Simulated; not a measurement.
Take NiSi₂ (space group Fm-3m, No. 225; a = 5.390 Å; non-magnetic) as the base.

Level of theory: DFT with PBEsol, PAW potentials and a 420 eV plane-wave cutoff, no SOC.

For the base:

| Item | Result |
|---|---|
| Largest site moment | 0.00 μB |
| Magnetic state | non-magnetic |
| Density | 4.87 g/cm³ |

Modification: S takes the place of Si on all its sites, then cell and atoms are relaxed.

Question: What happens to the largest site moment, magnetic state and density?

Answer: The largest site moment goes from zero to 0.37 μB; the magnetic state changes from non-magnetic to ferromagnetic; the density decreases by 0.24 g/cm³, from 4.87 g/cm³ to 4.63 g/cm³.

The magnetic state is the one reached from the starting moments; the real material's order can differ, and small cells can't hold many antiferromagnetic ones. No phonon test of stability was made. NiS2 is held here in the fluorite structure of the base, a hypothetical form; the known NiS2 has the pyrite structure, with S–S pairs. The moment of 2 μB set on Ni at the start fell to zero in the base and to 0.37 μB in NiS2. Spin-polarised in the final run: NiS2; the other runs are not.
